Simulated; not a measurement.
Electronic density of states of amorphous Si24O51Gd2, density 2.58 g/cm³, on a 2×2×2 Γ-centred mesh with a Gaussian width of 0.1 eV; energies count from the Fermi level, whose place inside the gap is arbitrary. Cell and mesh are small, so fine structure isn't converged. Method: PBE, scalar-relativistic without spin-orbit coupling (plane waves to 420 eV, PAW). Sampling: a 2×2×2 Γ-centred mesh; Fermi-Dirac width 0.01 eV; collinear spin, started from moments on atoms; no Hubbard U, moments started parallel, and no other order was tried (at the end a net moment of 0.0 μB, with unpaired spins of both signs, a broken-symmetry state; no other order was tried). In the spin-polarised cell the level spacing at the Fermi energy can part levels of unlike spin. At PBE the levels at both edges of the gap are localised (the upper edge is the empty 4f shell of a Gd atom, which PBE without a U tends to place too low), and the nearest spread-out levels lie 5.2 eV apart at the zone centre.

Preparation: random packing, a CHGNet melt and quench, and a DFT relaxation. O atoms were pushed apart under 1.9 Å during the dynamics, to hinder bonds among them. The hot cell started wider than the set density and was brought back towards it in steps. It is the lowest in DFT energy of 3 quenches. It is a model cell: composition and starting density were chosen by hand, and all elements were melted together. No dispersion term was used. Its density started from a set value of 2.58 and ended at 2.58 g/cm³. Cooling (nominally 480 K/ps over its main leg) ran many orders faster than in experiment, which tends to leave more defects and strain. One small periodic cell is one sample of the glass; other quenches scatter about these values. The volume was held where the preparation left it and the shape relaxed, at a PBE pressure of 0.5 GPa. Stress components on the final sampling reach 0.5 GPa.

(E - EF (eV), states/(eV atom)): (-12.00, 0.00); (-11.90, 0.00); (-11.80, 0.00); (-11.70, 0.00); (-11.60, 0.00); (-11.50, 0.00); (-11.40, 0.00); (-11.30, 0.00); (-11.20, 0.01); (-11.10, 0.08); (-11.00, 0.15); (-10.90, 0.16); (-10.80, 0.17); (-10.70, 0.15); (-10.60, 0.12); (-10.50, 0.10); (-10.40, 0.10); (-10.30, 0.14); (-10.20, 0.17); (-10.10, 0.19); (-10.00, 0.21); (-9.90, 0.17); (-9.80, 0.16); (-9.70, 0.20); (-9.60, 0.24); (-9.50, 0.24); (-9.40, 0.21); (-9.30, 0.15); (-9.20, 0.14); (-9.10, 0.18); (-9.00, 0.18); (-8.90, 0.17); (-8.80, 0.16); (-8.70, 0.18); (-8.60, 0.21); (-8.50, 0.23); (-8.40, 0.21); (-8.30, 0.22); (-8.20, 0.19); (-8.10, 0.16); (-8.00, 0.23); (-7.90, 0.28); (-7.80, 0.28); (-7.70, 0.28); (-7.60, 0.32); (-7.50, 0.40); (-7.40, 0.50); (-7.30, 0.51); (-7.20, 0.53); (-7.10, 0.56); (-7.00, 0.48); (-6.90, 0.43); (-6.80, 0.47); (-6.70, 0.42); (-6.60, 0.38); (-6.50, 0.31); (-6.40, 0.19); (-6.30, 0.05); (-6.20, 0.00); (-6.10, 0.00); (-6.00, 0.05); (-5.90, 0.25); (-5.80, 0.45); (-5.70, 0.43); (-5.60, 0.31); (-5.50, 0.37); (-5.40, 0.47); (-5.30, 0.50); (-5.20, 0.52); (-5.10, 0.50); (-5.00, 0.48); (-4.90, 0.53); (-4.80, 0.52); (-4.70, 0.54); (-4.60, 0.69); (-4.50, 0.76); (-4.40, 0.75); (-4.30, 0.78); (-4.20, 0.88); (-4.10, 0.99); (-4.00, 1.03); (-3.90, 0.94); (-3.80, 0.91); (-3.70, 0.95); (-3.60, 1.01); (-3.50, 0.96); (-3.40, 0.89); (-3.30, 0.87); (-3.20, 0.84); (-3.10, 0.89); (-3.00, 0.91); (-2.90, 0.86); (-2.80, 0.84); (-2.70, 0.83); (-2.60, 0.83); (-2.50, 0.75); (-2.40, 0.72); (-2.30, 0.59); (-2.20, 0.32); (-2.10, 0.25); (-2.00, 0.44); (-1.90, 0.51); (-1.80, 0.38); (-1.70, 0.23); (-1.60, 0.26); (-1.50, 0.29); (-1.40, 0.20); (-1.30, 0.17); (-1.20, 0.13); (-1.10, 0.03); (-1.00, 0.00); (-0.90, 0.00); (-0.80, 0.00); (-0.70, 0.00); (-0.60, 0.00); (-0.50, 0.00); (-0.40, 0.00); (-0.30, 0.00); (-0.20, 0.00); (-0.10, 0.00); (0.00, 0.00); (0.10, 0.00); (0.20, 0.00); (0.30, 0.00); (0.40, 0.00); (0.50, 0.00); (0.60, 0.00); (0.70, 0.00); (0.80, 0.00); (0.90, 0.00); (1.00, 0.00); (1.10, 0.05); (1.20, 0.23); (1.30, 0.27); (1.40, 0.19); (1.50, 0.13); (1.60, 0.03); (1.70, 0.00); (1.80, 0.00); (1.90, 0.00); (2.00, 0.00); (2.10, 0.00); (2.20, 0.01); (2.30, 0.08); (2.40, 0.25); (2.50, 0.22); (2.60, 0.15); (2.70, 0.14); (2.80, 0.05); (2.90, 0.00); (3.00, 0.01); (3.10, 0.02); (3.20, 0.01); (3.30, 0.02); (3.40, 0.04); (3.50, 0.06); (3.60, 0.07); (3.70, 0.07); (3.80, 0.07); (3.90, 0.08); (4.00, 0.08); (4.10, 0.11); (4.20, 0.10); (4.30, 0.11); (4.40, 0.16); (4.50, 0.20); (4.60, 0.18); (4.70, 0.15); (4.80, 0.17); (4.90, 0.18); (5.00, 0.19); (5.10, 0.19); (5.20, 0.25); (5.30, 0.27); (5.40, 0.23); (5.50, 0.26); (5.60, 0.25); (5.70, 0.26); (5.80, 0.30); (5.90, 0.33); (6.00, 0.34); (6.10, 0.32); (6.20, 0.33); (6.30, 0.31); (6.40, 0.34); (6.50, 0.41); (6.60, 0.36); (6.70, 0.40); (6.80, 0.44); (6.90, 0.46); (7.00, 0.52); (7.10, 0.57)

The level spacing at the Fermi energy on this mesh is 2.42 eV; the broadening fills part of it in the curve.
